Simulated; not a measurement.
Data:

```
LiBr
1.0
    4.06488     0.00000     0.00000
    0.00000     4.06488     0.00000
    2.03244    -2.03244     2.66814
Br Li
1 1
Cartesian
  0.00000   0.00000   0.00000
  2.03244   2.03244   0.00000
```

No spin polarisation.

Computed with an electronic-structure code, PBE, PAW, cutoff 420 eV, without spin-orbit coupling. k-mesh 10×10×10 (Γ-centred); smearing 0.05 eV (Fermi–Dirac).

Estimate the mean in-plane stress (compression positive).

-1.4 GPa.

What is the computed band gap?

4.64 eV.

Predict the electron mass.

0.38 mₑ out of plane, 0.34 mₑ in plane (at Γ).

The cells carry an imposed strain or load. Effective masses come from finite differences of ±0.01 Å⁻¹. Stability against distortions was not tested. The cell was made from LiBr in the rock salt structure (space group Fm-3m, No. 225) by this change: biaxial strain +4.31 %, plane normal [001], relaxed out of plane.
